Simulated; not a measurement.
Input and output of a self-consistent single point for Si₈Mg₅Ca₂H₂O₂₄ (C2/m, 41 atoms in the cell) (unnamed code)

Method of the run: PBEsol, default PAW files made with PBE (plane waves; the unnamed code).

The input file:

Unnamed-code input:
```yaml
# Ca2Mg5Si8(HO12)2
crystal:
  lattice:
    - [4.837296, -8.874531, 0.000000]
    - [4.837296, 8.874531, 0.000000]
    - [-1.321050, 0.000000, 5.017699]
  atoms:
    - { symbol: Si, position: [0.196700, 0.364500, 0.297200] }
    - { symbol: Si, position: [0.635500, 0.803300, 0.702800] }
    - { symbol: Si, position: [0.803300, 0.635500, 0.702800] }
    - { symbol: Si, position: [0.364500, 0.196700, 0.297200] }
    - { symbol: Si, position: [0.117300, 0.459500, 0.804700] }
    - { symbol: Si, position: [0.540500, 0.882700, 0.195300] }
    - { symbol: Si, position: [0.882700, 0.540500, 0.195300] }
    - { symbol: Si, position: [0.459500, 0.117300, 0.804700] }
    - { symbol: Mg, position: [0.912200, 0.087800, 0.500000] }
    - { symbol: Mg, position: [0.087800, 0.912200, 0.500000] }
    - { symbol: Mg, position: [0.823500, 0.176500, 0.000000] }
    - { symbol: Mg, position: [0.176500, 0.823500, 0.000000] }
    - { symbol: Mg, position: [0.000000, 0.000000, 0.000000] }
    - { symbol: Ca, position: [0.722000, 0.278000, 0.500000] }
    - { symbol: Ca, position: [0.278000, 0.722000, 0.500000] }
    - { symbol: H, position: [0.196000, 0.196000, 0.764000] }
    - { symbol: H, position: [0.804000, 0.804000, 0.236000] }
    - { symbol: O, position: [0.026200, 0.197600, 0.218000] }
    - { symbol: O, position: [0.802400, 0.973800, 0.782000] }
    - { symbol: O, position: [0.973800, 0.802400, 0.782000] }
    - { symbol: O, position: [0.197600, 0.026200, 0.218000] }
    - { symbol: O, position: [0.947800, 0.289600, 0.724400] }
    - { symbol: O, position: [0.710400, 0.052200, 0.275600] }
    - { symbol: O, position: [0.052200, 0.710400, 0.275600] }
    - { symbol: O, position: [0.289600, 0.947800, 0.724400] }
    - { symbol: O, position: [0.108500, 0.108500, 0.715500] }
    - { symbol: O, position: [0.891500, 0.891500, 0.284500] }
    - { symbol: O, position: [0.883200, 0.387000, 0.206900] }
    - { symbol: O, position: [0.613000, 0.116800, 0.793100] }
    - { symbol: O, position: [0.116800, 0.613000, 0.793100] }
    - { symbol: O, position: [0.387000, 0.883200, 0.206900] }
    - { symbol: O, position: [0.212200, 0.481000, 0.100500] }
    - { symbol: O, position: [0.519000, 0.787800, 0.899500] }
    - { symbol: O, position: [0.787800, 0.519000, 0.899500] }
    - { symbol: O, position: [0.481000, 0.212200, 0.100500] }
    - { symbol: O, position: [0.225200, 0.462800, 0.589100] }
    - { symbol: O, position: [0.537200, 0.774800, 0.410900] }
    - { symbol: O, position: [0.774800, 0.537200, 0.410900] }
    - { symbol: O, position: [0.462800, 0.225200, 0.589100] }
    - { symbol: O, position: [0.337700, 0.337700, 0.292800] }
    - { symbol: O, position: [0.662300, 0.662300, 0.707200] }
basis:
  ecutwfc: 420.0 eV
kpoints:
  mp_grid:
    grid: [3, 3, 4]
hamiltonian:
  xc: pbesol
  pseudopotentials:
    kind: paw
scf:
  occupations:
    method: methfessel_paxton
    width: 0.136 eV
output:
  forces: true
  eigenvalues: true
  stress: true
```

Output (repeated stretches shortened):

```
WARN dft: RAYON_NUM_THREADS=1 ignored (pool sized by the plan → 1); use --threads N
Pseudopotentials: kind: paw
Pseudopotential: Si, paw, valence charge 4
Pseudopotential: Mg, paw, valence charge 10
Pseudopotential: Ca, paw, valence charge 10
Pseudopotential: H, paw, valence charge 1
Pseudopotential: O, paw, valence charge 6
Crystal: 41 atoms, lattice volume = 430.807 Å³
Basis set: ecut = 420 eV, 8435 PW (Γ), exchange–correlation on 144×144×72 points (8 copies of the dense FFT grid, shifted against one another)
Bands: 165, of which v1, the nominal top of the filled ones, is band 124 counted from 1 (123 counted from 0)
Symmetry: 4 space group operations
Space group: C2/m (ITA 12), of the structure as read, at distance tolerance 7.6e-5 Å
k-points: 14 of 36
PAW frozen core: Si, regenerated for the run's functional, and the local potential with it
PAW frozen core: Mg, regenerated for the run's functional, and the local potential with it
PAW frozen core: Ca, regenerated for the run's functional, and the local potential with it
PAW frozen core: O, regenerated for the run's functional, and the local potential with it
Initial density: superposition of atomic densities (neutral atoms: chi_scale 0, normalization atom), corrected by the library's trained network
Initial wavefunctions: pseudopotential atomic-orbital guess
Eigensolver: davidson
Functional: x = pbesol(κ = 0.804, μ = 0.12345679012345678), c = pbesol(β = 0.046)
SCF iter   1: F=—  HF=-31663.080353 eV  |F-HF|=—  |Δ(HF+E_count)|=         —  Δρ=1.33e-2  dr2=5.93e-1  ethr=1.77e-3  ⟨swp⟩=10.2  Hψ=13202  notcnv=0  defer=63
all-band conjugate gradients solve this SCF's bands
preconditioner: auto → Resta (q_TF=auto, 2.488 Å⁻¹)
SCF iter   2: F=—  HF=-31662.896056 eV  |F-HF|=—  |Δ(HF+E_count)|=   1.84e-1  S|Δr|=    0.00e0  Δρ=2.21e-3  dr2=1.46e-2  ethr=2.39e-4  ⟨swp⟩=2.0  Hψ=3686  notcnv=0  defer=319
SCF iter   3: F=—  HF=-31662.894143 eV  |F-HF|=—  |Δ(HF+E_count)|=   1.91e-3  S|Δr|=    0.00e0  Δρ=1.11e-3  dr2=5.07e-3  ethr=5.88e-6  ⟨swp⟩=2.0  Hψ=3230  notcnv=0  defer=319
SCF iter   4: F=—  HF=-31662.894349 eV  |F-HF|=—  |Δ(HF+E_count)|=   2.05e-4  S|Δr|=    0.00e0  Δρ=3.64e-4  dr2=4.42e-4  ethr=2.05e-6  ⟨swp⟩=2.1  Hψ=3472  notcnv=0  defer=319
SCF iter   5: F=—  HF=-31662.894337 eV  |F-HF|=—  |Δ(HF+E_count)|=   1.10e-5  S|Δr|=    0.00e0  Δρ=1.35e-4  dr2=6.66e-5  ethr=1.78e-7  ⟨swp⟩=3.1  Hψ=3843  notcnv=0  defer=319
SCF iter   6: F=—  HF=-31662.894228 eV  |F-HF|=—  |Δ(HF+E_count)|=   1.09e-4  S|Δr|=    0.00e0  Δρ=3.47e-5  dr2=6.91e-6  ethr=2.69e-8  ⟨swp⟩=2.4  Hψ=3094  notcnv=0  defer=319
SCF iter   7: F=—  HF=-31662.894231 eV  |F-HF|=—  |Δ(HF+E_count)|=   3.11e-6  S|Δr|=    0.00e0  Δρ=2.41e-5  dr2=2.12e-6  ethr=2.79e-9  ⟨swp⟩=2.1  Hψ=3181  notcnv=0  defer=319
SCF iter   8: F=—  HF=-31662.894231 eV  |F-HF|=—  |Δ(HF+E_count)|=   8.13e-8  S|Δr|=    0.00e0  Δρ=6.50e-6  dr2=2.16e-7  ethr=8.55e-10  ⟨swp⟩=2.2  Hψ=3176  notcnv=0  defer=319
SCF iter   9: F=-31662.894231 eV  HF=-31662.894231 eV  |F-HF|=2.69e-8  |Δ(HF+E_count)|=   1.32e-7  S|Δr|=    0.00e0  Δρ=2.97e-6  dr2=4.35e-8  ethr=4.03e-11  ⟨swp⟩=15.7  Hψ=13450  notcnv=0
SCF 1 converged in 9 iterations: F = -31662.894231 eV  dr2 = 4.35e-8
SCF converged after 9 iterations
Stability not checked (fill_not_monotonic)
Free energy (F): -31662.894231 eV
Harris-Foulkes:  -31662.894231 eV  (|F-HF|=2.69e-8)
Internal energy: -31662.894231 eV  (E = F + TS)
E sigma→0 (E₀):  -31662.894231 eV
Fermi energy:    8.045707 eV
Step filling:    the computed levels leave a gap of 5.4089 eV = 39.8 smearing widths
--- Per-component energies (eV) ---
  E_band       = -2203.847447
  E_kinetic    = 5651.782107
  E_local      = -21843.589642  (includes V_loc(G=0)·N_el)
  E_nonlocal   = 1980.246120
  E_hartree    = 8197.789637
  E_xc         = -2660.122833
  E_vxc        = -3222.595079  (∫ρ·V_xc dr)
  E_paw        = -10752.725782  (= ΣΔE_a)
  E_vpaw       = -1165.321248  (= ΣTr[D̂ρ^β])
  E_aug_tail   = 0.058144  (compensation charges beyond the density's cutoff)
  E_ewald      = -12237.963277
  E_core_change = 1.631295  (= ΣΔE_core)
  E_smearing   = 0.000000  (= −TS)
  E_closure    = -0.000000  (closes the sum)
  Σ components = -31662.894231   (vs F -31662.894231, Δ=0.00e0)
--- Forces (eV/Å), atoms counted from 1 ---
  atom   1  Si    -0.02468834     0.19263669    -0.01177627
  atom   2  Si     0.02468834     0.19263669     0.01177627
  atom   3  Si     0.02468834    -0.19263669     0.01177627
  atom   4  Si    -0.02468834    -0.19263669    -0.01177627
  atom   5  Si    -0.04550324    -0.18921147     0.08364398
  atom   6  Si     0.04550324    -0.18921147    -0.08364398
   [... 30 lines left out ...]
  atom  37  O     -0.64829812    -0.20805438    -0.50129851
  atom  38  O     -0.64829812     0.20805438    -0.50129851
  atom  39  O      0.64829812     0.20805438     0.50129851
  atom  40  O      0.99176454     0.00000000    -0.05417750
  atom  41  O     -0.99176454     0.00000000     0.05417750
  max |Σ_I F_I| component: 1.67e-15 eV/Å
--- Stress (GPa, compression-positive) ---
       19.265464       0.000000       2.190088
        0.000000      11.906079       0.000000
        2.190091       0.000000      11.677938
  P = ⅓ Tr σ = 14.2832 GPa (142.832 kbar)
  The stress holds the Pulay correction. Without it, at fixed plane waves, as pw.x and ABINIT print it: P = 13.5854 GPa
--- Band table (eV; the first three rows and the last of 14) ---
  k-point 0: bands = ["-65.9339", "-65.9328", "-65.9192", "-65.8517", "-65.8517", "-32.9204", "-32.9069", "-32.8988", "-32.8951", "-32.8936", "-32.8916", "-32.8825", "-32.8727", "-32.8584", "-32.8273", "-32.8272", "-32.8073", "-32.8053", "-32.7964", [...]
  k-point 1: bands = ["-65.9338", "-65.9328", "-65.9194", "-65.8517", "-65.8517", "-32.9160", "-32.9099", "-32.9004", "-32.8958", "-32.8945", "-32.8932", "-32.8784", "-32.8721", "-32.8592", "-32.8283", "-32.8279", "-32.8066", "-32.8051", "-32.7964", [...]
  k-point 2: bands = ["-65.9336", "-65.9328", "-65.9195", "-65.8517", "-65.8517", "-32.9124", "-32.9075", "-32.9075", "-32.8960", "-32.8937", "-32.8936", "-32.8786", "-32.8686", "-32.8616", "-32.8288", "-32.8286", "-32.8061", "-32.8048", "-32.7964", [...]
  k-point 13: bands = ["-65.9336", "-65.9328", "-65.9195", "-65.8517", "-65.8517", "-32.9124", "-32.9075", "-32.9075", "-32.8960", "-32.8937", "-32.8936", "-32.8786", "-32.8686", "-32.8616", "-32.8288", "-32.8286", "-32.8061", "-32.8048", [...]
```

The run converged in 9 iterations.

The starting cell comes from a database of published, mostly measured structures (it also holds non-ambient and calculated ones), without a prior relaxation at this level. Its lattice was rescaled by a random factor within 2.5 % of one. With a pressure of about 14 GPa the cell is away from its equilibrium volume at this level. The largest force is 12.6 eV/Å, on the H atoms: the O–H bonds of this unrelaxed geometry are much too short, and H and O are pushed apart. The compressed bonds also add to the pressure, so not all of it comes from the cell's volume. The unnamed code's pressure includes its estimate of the finite-basis (Pulay) stress. Without the estimate this run gives 13.59 GPa.

Cost on one core of a shared machine: roughly 2 min.
